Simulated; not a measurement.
Base system: CsCaH₃ in the cubic perovskite structure (space group Pm-3m, No. 221; a = 4.541 Å; a cell from a computed database, its experimental status unchecked). Axes: x, y, z lie along the cube axes.

It is then changed as follows: the cell is compressed by 3.79 % along y with no lateral relaxation; the atoms relax in the strained cell.

Levels (PAW): PBEsol (420 eV, no spin-orbit coupling); r2SCAN (500 eV, no SOC); HSE06 (420 eV, no spin-orbit coupling).

At the geometry relaxed with PBEsol, these levels gave the following band gaps, in shuffled order: (a) 3.50 eV, (b) 2.78 eV, (c) 4.16 eV.

Problem. Match each gap to its level.

Solution. (a) r2SCAN; (b) PBEsol; (c) HSE06.

Single points use the geometry relaxed with PBEsol. The hybrid gap comes from the SCF mesh plus the semilocal run's edge points and a few special points and is an upper bound. No phonon test of stability was made. Many cubic perovskites are stable only at high temperature; tilts and polar distortions were not tested.
